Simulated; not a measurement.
# What As on a N site, symmetric start does to GaN

Take a 16-atom supercell of GaN in the zinc blende structure (space group F-43m, No. 216; a = 4.498 Å) at its relaxed geometry as the base.

Now apply this change: one N atom is replaced by As, atoms relaxed at fixed cell.

Method: DFT with r2SCAN, PAW potentials and a 500 eV plane-wave cutoff, no SOC. k-mesh 5×5×5 (Γ-centred); smearing 0.01 eV (Fermi–Dirac).

The largest displacement of a host atom from its site in the perfect cell amounts to 0.20 Å and the mean distance from the defect site to its nearest host atoms increases by 0.20 Å to 2.15 Å.

Final structure:

```
Ga8AsN7
1.0
    0.00000     4.49791     4.49791
    4.49791     0.00000     4.49791
    4.49791     4.49791     0.00000
As N Ga
1 7 8
Direct
  0.37500   0.37500   0.37500
  0.37325   0.37325   0.87675
  0.37325   0.87675   0.37325
  0.37325   0.87675   0.87675
  0.87675   0.37325   0.37325
  0.87675   0.37325   0.87675
  0.87675   0.87675   0.37325
  0.87500   0.87500   0.87500
  0.99967   0.99967   0.99967
  0.99967   0.99967   0.50100
  0.99967   0.50100   0.99967
  0.96102   0.51299   0.51299
  0.50100   0.99967   0.99967
  0.51299   0.96102   0.51299
  0.51299   0.51299   0.96102
  0.51299   0.51299   0.51299
```

In so small a cell the defect repeats every few ångströms: this is an ordered compound, not a dilute defect. The defect started on the symmetric site and kept its symmetry, so it may sit on a saddle. The defect cell is spin-polarised and ends with 0.0 μB, as expected, since As has as many valence electrons as N. This is not the structure that GaN has at room temperature and ambient pressure.
